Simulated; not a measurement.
Step 2 of the relaxation of Ga vacancy + 1 H in wurtzite GaN, charge 0: positions (Å) and forces (eV/Å). These are PBE, PAW (plane waves to 420 eV) values and carry that method's errors. 2×2×2 shifted k-points, no spin polarisation. The relaxation began from the geometry relaxed at the charge before, with small random moves. Other starts of this defect can end lower.

```
96
Lattice="9.6554 0.0000 0.0000 0.0000 11.1491 0.0000 0.0000 0.0000 10.4862" Properties=species:S:1:pos:R:3:forces:R:3 pbc="T T T"
Ga     0.0082     3.7136     2.6007   -0.1642   -0.1492   -0.1738
Ga     1.6230     0.9141     2.6414   -0.2307    0.1298   -0.3212
Ga     1.6238     4.6455     5.2340   -0.0211    0.2342    0.3582
N      0.0010     1.8470     1.9603    0.0447    0.0328    0.3688
N      0.0060     3.7753     4.5684   -0.2698    0.7477   -0.2022
N      1.7696     0.8501     4.5339   -0.0077   -0.0798    0.2801
N      1.6093     4.6479     1.9787    0.0586   -0.0112   -0.0541
Ga    -0.0005     1.8510    10.4787   -0.0017    0.0342   -0.1979
Ga     0.0084     3.7266     7.8557   -0.2268   -0.2535    0.0194
Ga     1.6041     0.9333     7.8543   -0.1618   -0.0463   -0.0604
Ga     1.6069     4.6477    10.4847    0.0658    0.0716    0.0444
N     -0.0089     1.8589     7.3838    0.3857    0.2820   -0.0647
N      0.0007     3.7267     9.8538   -0.0199   -0.0663    0.0096
N      1.6170     0.9213     9.8478    0.0155    0.0767    0.0259
N      1.5995     4.6510     7.2299    0.2580   -0.0277   -0.3241
Ga    -0.0017     7.4420     5.2458    0.0159   -0.1415   -0.0332
Ga    -0.0022     9.2965     2.6093    0.0223   -0.0752    0.1946
Ga     1.6077     6.5096     2.6168    0.0233    0.0041    0.0041
Ga     1.5886    10.2382     5.2601    0.1674   -0.0630   -0.2361
N      0.0005     7.4319     1.9714   -0.0286    0.0325    0.0005
N     -0.0005     9.2877     4.6035   -0.0762    0.1354   -0.1715
N      1.6074     6.5050     4.5909   -0.0588   -0.0807    0.0547
N      1.6081    10.2112     1.9653    0.0389   -0.0277   -0.0282
Ga     0.0011     7.4368    10.4807   -0.0326   -0.0336    0.0072
Ga    -0.0037     9.2954     7.8536    0.0532   -0.0855    0.1221
Ga     1.6084     6.5032     7.8616   -0.0179    0.0752    0.0805
Ga     1.6083    10.2198    10.4794    0.0018   -0.0868    0.0272
N     -0.0007     7.4309     7.2175   -0.0190    0.0169    0.0039
N     -0.0017     9.2899     9.8328    0.0096    0.0342   -0.0499
N      1.6092     6.5079     9.8397   -0.0117   -0.0524   -0.0247
N      1.6049    10.2187     7.2132    0.1396   -0.0247    0.1968
Ga     3.1866     1.8738     5.2676    0.1279    0.0353   -0.0158
Ga     3.2162     3.7083     2.6255    0.0227    0.0944   -0.0981
Ga     4.8241     0.9337     2.6233    0.0678   -0.0280   -0.0148
Ga     4.8305     4.6550     5.2468   -0.1469   -0.0959   -0.0086
N      3.2228     1.8631     1.9686    0.0138   -0.0141   -0.0180
N      3.2086     3.7194     4.5951    0.2713   -0.0167    0.0909
N      4.8325     0.9357     4.5986   -0.2053   -0.0327   -0.0047
N      4.8271     4.6450     1.9807   -0.0437   -0.0504   -0.0091
Ga     3.2203     1.8577    10.4860   -0.0146    0.0128   -0.0128
Ga     3.2175     3.7131     7.8716   -0.0681    0.1251    0.0498
Ga     4.8344     0.9297     7.8675   -0.1989   -0.0266    0.0631
Ga     4.8251     4.6459    10.4916    0.0311    0.0119   -0.0242
N      3.2111     1.8652     7.2321    0.1828   -0.0818   -0.0583
N      3.2175     3.7185     9.8488   -0.0074   -0.0143   -0.0760
N      4.8273     0.9310     9.8434    0.0181   -0.0380   -0.0470
N      4.8236     4.6446     7.2230    0.0030   -0.0172   -0.0492
Ga     3.2137     7.4300     5.2399    0.0498   -0.0482    0.0779
Ga     3.2186     9.2915     2.6252   -0.0333   -0.0316   -0.0318
Ga     4.8251     6.5009     2.6197    0.0435    0.0651    0.0204
Ga     4.8242    10.2201     5.2390   -0.0037   -0.0237    0.0083
N      3.2199     7.4297     1.9680   -0.0111    0.0412    0.0918
N      3.2279     9.2714     4.5962   -0.1029    0.1373    0.0607
N      4.8247     6.5005     4.5965    0.0223    0.0051   -0.0254
N      4.8264    10.2232     1.9768    0.0090    0.0113    0.0179
Ga     3.2160     7.4323    10.4859    0.0490    0.0176   -0.0572
Ga     3.2231     9.2860     7.8618   -0.1377    0.0517   -0.0079
Ga     4.8258     6.5018     7.8653   -0.0100    0.0004    0.0393
Ga     4.8264    10.2188    10.4874   -0.0150    0.0346    0.0051
N      3.2177     7.4260     7.2204   -0.0020    0.0512   -0.0757
N      3.2186     9.2905     9.8380    0.0195   -0.0205   -0.0235
N      4.8268     6.5010     9.8400    0.0010    0.0182    0.0187
N      4.8243    10.2233     7.2166    0.0202    0.0004   -0.0267
Ga     6.4395     1.8636     5.2741    0.1682    0.2503   -0.2246
Ga     6.4369     3.7142     2.6134    0.0147    0.0276    0.1056
Ga     8.0357     0.9229     2.6293    0.1848    0.0324    0.0042
Ga     8.0023     4.6468     5.2343    0.5464    0.2398    0.3482
N      6.4343     1.8632     1.9678   -0.1017    0.0214    0.0167
N      6.4420     3.7337     4.6042   -0.3788   -0.3979   -0.1992
N      7.8830     0.8534     4.5449   -0.0408   -0.0265    0.0537
N      8.0422     4.6504     1.9739    0.0981   -0.0764    0.0126
Ga     6.4370     1.8598    10.4861   -0.0337    0.0027   -0.0427
Ga     6.4397     3.7256     7.8694   -0.0957   -0.1547    0.0619
Ga     8.0692     0.9448     7.8298   -0.4132   -0.2829    0.2293
Ga     8.0444     4.6512    10.4801   -0.0129    0.0093    0.0729
N      6.4207     1.8583     7.2199    0.1962    0.1236    0.1984
N      6.4374     3.7182     9.8455   -0.0453    0.0119   -0.0551
N      8.0354     0.9249     9.8555    0.0368    0.0097   -0.2156
N      8.0377     4.6495     7.2297    0.1004   -0.0427   -0.3120
Ga     6.4389     7.4287     5.2445   -0.0845    0.0082   -0.0118
Ga     6.4368     9.2932     2.6261    0.0093   -0.0105   -0.0231
Ga     8.0434     6.5094     2.6157    0.0247    0.0090    0.0311
Ga     8.0501    10.2345     5.2639   -0.0034   -0.0519   -0.3446
N      6.4362     7.4339     1.9719   -0.0562    0.0006    0.0237
N      6.4239     9.2743     4.5978    0.0522    0.0573    0.0435
N      8.0456     6.5074     4.5944    0.0308   -0.0963   -0.0022
N      8.0465    10.2117     1.9654   -0.0501    0.0103   -0.0193
Ga     6.4370     7.4352    10.4837   -0.0366   -0.0577    0.0120
Ga     6.4290     9.2895     7.8646    0.1065    0.0167   -0.0428
Ga     8.0448     6.5001     7.8599   -0.0101    0.1343    0.0850
Ga     8.0469    10.2190    10.4791   -0.0552   -0.0534    0.0039
N      6.4315     7.4287     7.2174    0.0426    0.0295    0.0172
N      6.4305     9.2868     9.8384    0.0476    0.0669   -0.0253
N      8.0446     6.5064     9.8396    0.0197    0.0235   -0.0521
N      8.0482    10.2121     7.2102   -0.1786    0.1105    0.2817
H     -0.0061     2.8192     4.9042    0.0129   -0.7196    0.2546
```

The cell's energy here lies 0.092 eV above the relaxed end, reached after 5 steps.
